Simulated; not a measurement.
Worked calculations on one periodic cell of amorphous Zn₈₄O₈₄: Zn84O84, 168 atoms, volume 2182.1 Å³, made by a melt-quench on the CHGNet potential and relaxed with DFT. O atoms were pushed apart under 1.9 Å during the dynamics, to hinder bonds among them. It is a model cell: composition and starting density were chosen by hand, and all elements were melted together. Calculation: PBE, scalar-relativistic without spin-orbit coupling (plane waves to 420 eV, PAW). Sampling: a 2×2×2 Γ-centred mesh; Fermi-Dirac width 0.02 eV; no spin polarisation. Its volume was held where the quench left it, its shape was free, and it stands at a mean pressure of -0.4 GPa with stress components up to 0.4 GPa; the relaxation ran on the zone centre alone. Its density went from a set 5.20 to 5.20 g/cm³. The cell is small and was quenched far faster than a real film, so it is one sample of the glass.

Total energies at the same level (extrapolated to zero smearing): the glass cell -326463.112 eV at -0.4 GPa; wurtzite ZnO, relaxed, -7773.6932 eV for 4 atoms.

Question: How much energy would crystallisation to that phase release at 0 K?

Answer: Per atom: -326463.112/168 − (-7773.6932/4) = -1943.2328 − (-1943.4233) = +0.1905 eV. A formula unit has 2 atoms, so this is 2 × 0.1905 = 0.381 eV, or 37 kJ/mol (1 eV = 96.485 kJ/mol). Read it as an upper bound for a slowly cooled glass; no measured value is set beside it.

Question: Count formal charges (Zn +2, O -2). What does the count lead one to expect at the Fermi level, and what does the calculation give?

Answer: 84 × (+2) + 84 × (-2) = 0. The charges balance, so the anion-derived valence states can be full and a gap can open. On this mesh the highest filled and lowest empty level lie 0.47 eV apart, the PBE gap of this cell.
